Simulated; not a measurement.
Consider SnS (space group Cmcm, No. 63; a = 4.055 Å, b = 11.347 Å, c = 4.060 Å; a molecular crystal). Axes: x, y, z lie along a, b, c of the conventional cell.

Method: Kohn–Sham DFT with the PBE-D3(BJ) functional, run with PAW and 420 eV plane waves, no spin-orbit coupling, earlier PAW set.

Base values:

The band gap is 0.18 eV, the pressure is 0.0 GPa and the volume per atom comes out as 23.35 Å³.

Modification: biaxial strain +4.55 %, plane normal [001], relaxed out of plane (Cartesian); in-plane vectors clamped, the third vector and the atoms free.

How does this affect the band gap, pressure and volume per atom?

The band gap goes from 0.18 eV to zero; the pressure (mean of the normal stresses, compression positive) goes from zero to -1.7 GPa; the volume per atom rises by 1.50 Å³ (23.35 Å³ → 24.85 Å³).

No phonon test of stability was made. All final runs are without spin polarisation. Gaps under 0.05 eV, about the width of the smearing, are given as zero. The zero or small gap of SnS can change with the level of theory.
